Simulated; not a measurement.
SiC under load (space group P6_3mc), PBE with spin-orbit coupling, rigid bands. Condition of this run: hydrostatic pressure of -5 GPa (compression positive) (the target of the relaxation). Band gap 2.32 eV, N_c = 1.14e19 cm⁻³ and N_v = 6.26e19 cm⁻³ at 300 K, conductivity masses along x (a = (3.10, 0.00, 0.00) Å; b = (-1.55, 2.68, 0.00) Å; c = (0.00, 0.00, 5.09) Å) of 0.449 mₑ (electrons) and 1.18 mₑ (holes). Take k_BT = 0.02585 eV.

Find the intrinsic carrier density and the intrinsic Fermi level.

n_i = √(N_c N_v) exp(−E_g/2k_BT) = 2.67e19 × exp(−44.87) = 8.7e-1 cm⁻³. The level lies (k_BT/2) ln(N_v/N_c) = 22 meV from mid-gap (positive towards the conduction band). Each 0.1 eV added to the gap lowers n_i by a factor of 6.9.

What built-in voltage has an abrupt junction with N_A = 1e16 and N_D = 1e18 cm⁻³, all dopants ionised?

V_bi = E_g/e − (k_BT/e) ln(N_c N_v/(N_A N_D)) = 2.32 − 0.02585 × 11.18 = 2.03 V, for the computed gap.

A film of it is 3 nm thick, with its normal along the direction named. Estimate the confinement energies in an infinite well.

ħ²π²/(2m t²) = 0.376 eV·nm²/(m/mₑ × t²) gives 93.1 meV for electrons and 35.4 meV for holes, so the gap would widen to about 2.45 eV. Finite barriers and nonparabolic bands lower this, and with several valleys or bands the heaviest mass along the normal sets the lowest level, not this average.

Rigid bands with the computed gap; masses take one relaxation time for all states. Geometry: cell and atoms relaxed with PBEsol.
